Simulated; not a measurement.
# Migration barriers: interstitial Li in KCl (Fm-3m), charge state +1

Consider interstitial Li in KCl (Fm-3m), charge state +1. Level of theory: PBE, PAW (plane waves to 420 eV).

Cell of 64 host sites held at the relaxed PBE lattice; the Γ point alone; Fermi-Dirac width 0.01 eV, spin-restricted; finite-size errors left in. No zero-point or tunnelling terms. The charge state is imposed; whether it is stable for some Fermi level was not computed. Sites that were not tried may lie lower.

Barriers: single points on a 2×2×2 k-point mesh shifted by half a step at the bands' geometries.

```csv
Route,Start site over the lowest site run (eV),Hop (Å),Forward barrier (eV),Backward barrier (eV),Neighbours at the start,Neighbours at the saddle,Saddle order,"Forward, on the band's own sampling (eV)"
"several atoms move together, Li the farthest",0.00,3.19,0.82,0.82,4 Cl at 2.39 Å,2 Cl at 2.15 Å,"not checked, on a symmetry element",0.82
```

Paths come from nudged elastic bands with a climbing image.  A band can be held on a symmetry element, so unchecked saddle points there may be too high.

The whole set of runs took about 0.4 core-hours (a rough figure).
